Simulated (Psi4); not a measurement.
Psi4 1.11, BP86/def2-svp: Al(OH)3(HOMe) (CO.[OH][Al]([OH])[OH]), 13 atoms. The geometry is a generated start, not checked to be a minimum at this level.

```yaml
task: energy
method: bp86
basis: def2-svp
memory: 3 GB
maxiter: 100
keys_of_the_molecule_block: symmetry c1
scf_type: df (default)
e_convergence: 1e-06 (default)
d_convergence: 1e-06 (default)
dft_radial_points: 75 (default)
dft_spherical_points: 302 (default)
basis_functions: 123
grid_points: 279450
```

```xyz
13

Al     0.4669     0.4125     0.9366
O      1.5359     1.6063     0.4449
H      2.0422     2.3501     0.7247
O      0.9514    -1.0753     1.5227
H      1.6890    -1.6611     1.5832
O     -1.0440     0.9381     1.4440
H     -1.6832     0.7495     2.1115
C     -0.8481    -0.8724    -1.5156
O      0.0582     0.0309    -0.9293
H     -1.8601    -0.4650    -1.5517
H     -0.8494    -1.7570    -0.8827
H     -0.5207    -1.1423    -2.5242
H      0.0619     0.8857    -1.3642
```

With the defaults (diis = true, scf_initial_accelerator = adiis, damping_percentage = 0, guess = auto, which took SAD, soscf = false, diis_max_vecs = 10, diis_start = 1) it converges in 10 SCF iterations. One run each on 2 threads, with these changes:
- guess = sap
- diis_start = 4
- diis = false, scf_initial_accelerator = none, damping_percentage = 60
- scf_initial_accelerator = none
- guess = gwh
- guess = core
- diis_max_vecs = 20
- guess = modhuckel
- soscf = true

### Question
Which runs fail or end elsewhere than the default run?

### Answer
No convergence: diis = false, scf_initial_accelerator = none, damping_percentage = 60 (the run ends without SCF convergence in 100 iterations). The rest reach the solution of the defaults.

```json
[
 {"setting": "soscf = true", "SCF iterations": "7", "JK calls": "23", "end": "same solution"},
 {"setting": "the defaults", "SCF iterations": "10", "JK calls": "11", "end": "same solution"},
 {"setting": "guess = sap", "SCF iterations": "10", "JK calls": "10", "end": "same solution"},
 {"setting": "diis_max_vecs = 20", "SCF iterations": "10", "JK calls": "11", "end": "same solution"},
 {"setting": "scf_initial_accelerator = none", "SCF iterations": "10", "JK calls": "11", "end": "same solution"},
 {"setting": "guess = modhuckel", "SCF iterations": "11", "JK calls": "33", "end": "same solution"},
 {"setting": "guess = gwh", "SCF iterations": "13", "JK calls": "13", "end": "same solution"},
 {"setting": "guess = core", "SCF iterations": "16", "JK calls": "16", "end": "same solution"},
 {"setting": "diis_start = 4", "SCF iterations": "17", "JK calls": "18", "end": "same solution"},
 {"setting": "diis = false, scf_initial_accelerator = none, damping_percentage = 60", "SCF iterations": "100", "JK calls": "101", "end": "no convergence"}
]
```

An SOSCF iteration holds several JK calls; a Hückel guess adds calls on atoms. 1 further run of the study ended by our limits or in an error and is left out.
